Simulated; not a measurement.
Y on the 1x1 (100) surface of rock-salt ZrN (cut with top plane N + Zr), one in a 2x1 cell, energies for each (21.1 Å²). Energies are against an atom of hcp Y, without zero-point or thermal terms; each row is named by its start.

All values below come from PBE (plane waves to 420 eV, PAW).

Model: 17-atom slab, 7.0 Å thick at the start under the adsorbate (thin: gaps and levels are the slab's own), 5x10x1 mesh, Fermi-Dirac 0.1 eV, dipole correction, 8 atoms held, the rest relaxed; each run with such symmetry as its start has; no spin, no spin-orbit, no U, no dispersion correction.

A negative adsorption energy means that the adsorbate is more stable on the surface than in its reference. Heights count from the host atoms within 0.3 Å of the top one.

| starting site | E_ads (eV) | height (Å) | nearest host atom (Å) | bonded to | Δ work function (eV) | lateral drift (Å) |
|---|---|---|---|---|---|---|
| top N | 0.59 | 2.36 | N 2.31 | N + 4 Zr | 0.36 | 0.0 |
| top Zr | 2.41 | 3.45 | Zr 3.41 | Zr | 0.75 | 0.0 |
| hollow N-N-Zr-Zr | 1.28 | 2.38 | N 2.82 | 2 N + 2 Zr | 0.86 | 0.0 |
| bridge N-Zr (span 2.3 Å) | 0.59 | 2.36 | N 2.31 | N + 4 Zr | 0.36 | 1.1 |
